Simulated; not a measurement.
## Unnamed-code run on ZnSiP2 (C2, 8 atoms in the cell): self-consistent single point

Level of theory: PBE (plane waves, PAW; the unnamed code).

The input file:

Unnamed-code input:
```yaml
crystal:
  lattice:
    - [-2.713500, 2.713500, 5.246100]
    - [2.713500, -2.713500, 5.246100]
    - [2.713500, 2.713500, -5.246100]
  atoms:
    - { symbol: Zn, position: [0.004765, 0.004765, 0.000000] }
    - { symbol: Zn, position: [0.750000, 0.250000, 0.500000] }
    - { symbol: Si, position: [0.500000, 0.500000, 0.000000] }
    - { symbol: Si, position: [0.250000, 0.750000, 0.500000] }
    - { symbol: P, position: [0.875000, 0.856000, 0.481000] }
    - { symbol: P, position: [0.144000, 0.625000, 0.019000] }
    - { symbol: P, position: [0.375000, 0.394000, 0.519000] }
    - { symbol: P, position: [0.606000, 0.125000, 0.981000] }
basis:
  ecutwfc: 420.0 eV
kpoints:
  mp_grid: { grid: [3, 3, 3] }
hamiltonian:
  xc: pbe
  pseudopotentials: { kind: paw }
scf:
  occupations: { method: fermi_dirac, width: 0.01 eV }
output:
  forces: true
  eigenvalues: true
  stress: true
```

The program printed (abridged):

```
WARN dft: RAYON_NUM_THREADS=1 ignored (pool sized by the plan → 1); use --threads N
Pseudopotentials: kind: paw
Pseudopotential: Zn, paw, valence charge 12
Pseudopotential: Si, paw, valence charge 4
Pseudopotential: P, paw, valence charge 5
Crystal: 8 atoms, lattice volume = 154.510 Å³
Basis set: ecut = 420 eV, 2993 PW (Γ), exchange–correlation on 90×90×90 points (8 copies of the dense FFT grid, shifted against one another)
Bands: 34, of which v1, the nominal top of the filled ones, is band 26 counted from 1 (25 counted from 0)
Symmetry: 2 space group operations
Space group: C2 (ITA 5), of the structure as read, at distance tolerance 5.4e-5 Å
k-points: 10 of 27 (time reversal used)
Initial density: superposition of atomic densities (neutral atoms: chi_scale 0, normalization atom), corrected by the library's trained network
Initial wavefunctions: pseudopotential atomic-orbital guess
Eigensolver: davidson
Functional: x = pbe(κ = 0.804, μ = 0.2195149727645171), c = pbe(β = 0.06672455060314922)
SCF iter   1: F=—  HF=-10935.023446 eV  |F-HF|=—  |Δ(HF+E_count)|=         —  Δρ=8.75e-4  dr2=6.56e-4  ethr=1.77e-3  ⟨swp⟩=9.2  Hψ=1910  notcnv=0
all-band conjugate gradients solve this SCF's bands
preconditioner: auto → Resta (q_TF=auto, 2.275 Å⁻¹)
SCF iter   2: F=—  HF=-10935.021180 eV  |F-HF|=—  |Δ(HF+E_count)|=   2.27e-3  Δρ=5.31e-4  dr2=2.76e-4  ethr=1.26e-6  ⟨swp⟩=3.0  Hψ=901  notcnv=0  defer=26
SCF iter   3: F=—  HF=-10935.021300 eV  |F-HF|=—  |Δ(HF+E_count)|=   1.20e-4  Δρ=1.45e-4  dr2=4.12e-5  ethr=5.30e-7  ⟨swp⟩=2.0  Hψ=613  notcnv=0  defer=26
SCF iter   4: F=—  HF=-10935.021333 eV  |F-HF|=—  |Δ(HF+E_count)|=   3.34e-5  Δρ=7.73e-5  dr2=9.92e-6  ethr=7.92e-8  ⟨swp⟩=2.0  Hψ=528  notcnv=0  defer=26
SCF iter   5: F=—  HF=-10935.021332 eV  |F-HF|=—  |Δ(HF+E_count)|=   1.74e-6  Δρ=4.96e-5  dr2=5.25e-6  ethr=1.91e-8  ⟨swp⟩=2.4  Hψ=520  notcnv=0  defer=26
SCF iter   6: F=—  HF=-10935.021332 eV  |F-HF|=—  |Δ(HF+E_count)|=   1.33e-7  Δρ=1.41e-5  dr2=4.06e-7  ethr=1.01e-8  ⟨swp⟩=2.0  Hψ=574  notcnv=0  defer=26
SCF iter   7: F=-10935.021332 eV  HF=-10935.021332 eV  |F-HF|=7.55e-9  |Δ(HF+E_count)|=   2.15e-8  Δρ=4.43e-6  dr2=3.61e-8  ethr=1.92e-10  ⟨swp⟩=11.6  Hψ=1702  notcnv=0
SCF 1 converged in 7 iterations: F = -10935.021332 eV  dr2 = 3.61e-8
SCF converged after 7 iterations
Free energy (F): -10935.021332 eV
Harris-Foulkes:  -10935.021332 eV  (|F-HF|=7.55e-9)
Internal energy: -10935.021332 eV  (E = F + TS)
E sigma→0 (E₀):  -10935.021332 eV
Fermi energy:    7.278066 eV
--- Per-component energies (eV) ---
  E_band       = 44.708237
  E_kinetic    = 625.966605
  E_local      = -4510.486968  (includes V_loc(G=0)·N_el)
  E_nonlocal   = 1408.308667
  E_hartree    = 1891.714158
  E_xc         = -632.831024
  E_vxc        = -443.145934  (∫ρ·V_xc dr)
  E_paw        = -6953.065089  (= ΣΔE_a)
  E_vpaw       = -819.366448  (= ΣTr[D̂ρ^β])
  E_aug_tail   = -0.000700  (compensation charges beyond the density's cutoff)
  E_ewald      = -2764.626981
  E_smearing   = -0.000000  (= −TS)
  E_closure    = -0.000000  (closes the sum)
  Σ components = -10935.021332   (vs F -10935.021332, Δ=0.00e0)
--- Forces (eV/Å), atoms counted from 1 ---
  atom   1  Zn     0.00000000     0.00000000    -0.32649053
  atom   2  Zn     0.00000000     0.00000000     0.03247261
  atom   3  Si     0.00000000     0.00000000    -0.09563715
  atom   4  Si     0.00000000     0.00000000     0.05971535
  atom   5  P      0.01571436    -0.06860823     0.08480599
  atom   6  P      0.06058264    -0.15834181     0.08016480
  atom   7  P     -0.01571436     0.06860823     0.08480599
  atom   8  P     -0.06058264     0.15834181     0.08016480
  max |Σ_I F_I| component: 1.85e-6 eV/Å
--- Stress (GPa, compression-positive) ---
        0.178029       0.237585       0.000000
        0.237585       0.169542       0.000000
        0.000000       0.000000       0.311341
  P = ⅓ Tr σ = 0.2196 GPa (2.196 kbar)
  The stress holds the Pulay correction. Without it, at fixed plane waves, as pw.x and ABINIT print it: P = 0.1759 GPa
--- Band table (eV; the first three rows and the last of 10) ---
  k-point 0: bands = ["-6.3098", "-3.4616", "-3.4195", "-3.3892", "-1.9253", "-0.0884", "-0.0349", "-0.0258", "-0.0223", "0.0986", "0.1139", "0.1332", "0.2260", "0.2311", "0.2434", "0.4358", "1.9901", "2.3204", "2.3232", "2.6448", "3.1844", [...]
  k-point 1: bands = ["-5.6134", "-4.3895", "-3.8952", "-3.6117", "-1.0317", "-0.3857", "-0.0579", "-0.0367", "0.0132", "0.0327", "0.0644", "0.1145", "0.1732", "0.1831", "0.2923", "0.3337", "1.3873", "2.2575", "2.9183", "3.5366", "4.1601", "4.3984", [...]
  k-point 2: bands = ["-5.8557", "-4.3121", "-3.7048", "-3.5549", "-1.2046", "-0.3513", "-0.0849", "-0.0419", "-0.0253", "0.0317", "0.1013", "0.1190", "0.1815", "0.2161", "0.3729", "1.0419", "2.0271", "2.2154", "2.7748", "3.2716", "3.3566", [...]
  k-point 9: bands = ["-5.3361", "-4.9607", "-4.0911", "-3.4345", "-0.7076", "-0.5086", "-0.0581", "-0.0483", "-0.0143", "0.0699", "0.0888", "0.1088", "0.1617", "0.2212", "0.2992", "1.4279", "2.2585", "2.2758", "2.7406", "3.3582", "3.4280", [...]
```

The run converged in 7 iterations.

The starting cell has typed, rounded lattice constants, without a prior relaxation at this level. Its lattice was rescaled by up to half a per cent. One atom was moved a little off its site on purpose. The unnamed code's pressure includes its estimate of the finite-basis (Pulay) stress.
